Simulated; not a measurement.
Worked example: relaxation of the atoms of MoN (P6_3/mmc, lowered to P3m1 by the displaced atom; 4 atoms in the cell).

Computed with LDA (PW92), default PAW files made with PBE (plane waves).

The change in words: one atom moved by 0.15 angstrom; relax: default → atoms; relax.f_tol: default → 0.002 eV/Å. Reference geometry:
```xyz
4
Lattice="2.8849 0.0000 0.0000 -1.4424 2.4984 0.0000 0.0000 0.0000 5.7352" Properties=species:S:1:pos:R:3 pbc="T T T"
Mo     0.0000     0.0000     0.0000
Mo     0.0000     0.0000     2.8676
N      1.4424     0.8328     1.4338
N      0.0000     1.6656     4.3014
```

Reference input (self-consistent single point, DFT, LDA (PW92), plane waves, default PAW files made with PBE): basis.ecutwfc = 420 eV; kpoints.mp_grid.grid = 13 13 6; hamiltonian.xc = lda; hamiltonian.pseudopotentials = {kind: paw} (the program's default PAW files); scf.occupations.method = gaussian; scf.occupations.width = 0.1 eV. This run's input differs from it in these lines:

```diff
@@ -6,3 +6,3 @@
   atoms:
-    - { symbol: Mo, position: [0.000000, 0.000000, 0.000000] }
+    - { symbol: Mo, position: [0.000000, 0.000000, 0.026154] }
     - { symbol: Mo, position: [0.000000, 0.000000, 0.500000] }
@@ -19,2 +19,4 @@
   occupations: { method: gaussian, width: 0.1 eV }
+relax:
+  f_tol: 0.002
 output:
```

The program printed (abridged):

```
   [... SCF lines of the steps left out ...]
relax step   1: F+E_penalty+E_count = -10435.66397137 eV  Δ(F+E_penalty+E_count) = +0.000e0 eV  max|allowed force component| = 2.514e0 eV/Å  Δτ_max = 0.0000 Å  (7 SCF iters, dr2 threshold 1.00e-7 eV, accepted)
relax step   2: F+E_penalty+E_count = -10435.84173162 eV  Δ(F+E_penalty+E_count) = -1.778e-1 eV  max|allowed force component| = 3.505e-1 eV/Å  Δτ_max = 0.0770 Å  (6 SCF iters, dr2 threshold 1.00e-4 eV, accepted)
relax step   3: F+E_penalty+E_count = -10435.85753817 eV  Δ(F+E_penalty+E_count) = -1.581e-2 eV  max|allowed force component| = 8.084e-3 eV/Å  Δτ_max = 0.0361 Å  (6 SCF iters, dr2 threshold 7.68e-6 eV, accepted)
relax step   4: F+E_penalty+E_count = -10435.85753818 eV  Δ(F+E_penalty+E_count) = -1.131e-8 eV  max|allowed force component| = 8.080e-3 eV/Å  Δτ_max = 0.0000 Å  (7 SCF iters, accepted)
relax step   5: F+E_penalty+E_count = -10435.85754191 eV  Δ(F+E_penalty+E_count) = -3.726e-6 eV  max|allowed force component| = 1.939e-4 eV/Å  Δτ_max = 0.0006 Å  (6 SCF iters, accepted)
the relaxation is at rest under the 6 symmetry operations that the run kept from its start: a minimum is not shown …
Free energy (F): -10435.857542 eV
Internal energy: -10435.849485 eV  (E = F + TS)
E sigma→0 (E₀):  -10435.853513 eV
Entropy (-TS):   -0.008057 eV (-2.014 meV/atom)
Fermi energy:    19.936400 eV
--- Forces (eV/Å), atoms counted from 1 ---
  atom   1  Mo     0.00000000    -0.00000000    -0.00004177
  atom   2  Mo     0.00000000     0.00000000    -0.00019440
  atom   3  N      0.00000000    -0.00000000     0.00007491
  atom   4  N     -0.00000000     0.00000000     0.00015909
--- Stress (GPa, compression-positive) ---
      -23.168922       0.000000       0.000000
   [... lines left out ...]
  atoms:
    - { symbol: Mo, position: [4.328892941095445e-18, 5.00184629677375e-25, 0.006541045518101984] }
    - { symbol: Mo, position: [-1.4438972157526042e-18, -1.6683600280354805e-25, 0.5065418782017578] }
    - { symbol: N, position: [0.6666666666666666, 0.3333333333333333, 0.25653600389952647] }
    - { symbol: N, position: [0.33333333333333337, 0.6666666666666666, 0.756535072380614] }
```

The run converged.  The full log also holds: “iter 5 did not close the SCF: its close was put off for the readings that it lacked (scf_convergence_deferred on its scf_iter line)”. The full log also holds: “iter 3 did not close the SCF: its close was put off for the readings that it lacked (scf_convergence_deferred on its scf_iter line)”.

Summary of the result:
- Free energy E − TS (on the zero of these files) = -10435.8575 eV
- Fermi level (on the code's own zero) = 19.94 eV
- Pressure = -24.62 GPa
- Relaxation steps = 5

The starting cell comes from a database of computed structures (which also holds hypothetical and non-ambient phases and stackings), without a prior relaxation at this level. Its lattice was rescaled by up to half a per cent. For this run, on top of that: one atom moved by 0.15 angstrom. Spin polarisation is off. The relaxation keeps the symmetry of its start, so its end need not be a minimum. The program's pressure includes its estimate of the finite-basis (Pulay) stress. Without the estimate this run gives -25.18 GPa.

Keys are those of the program.
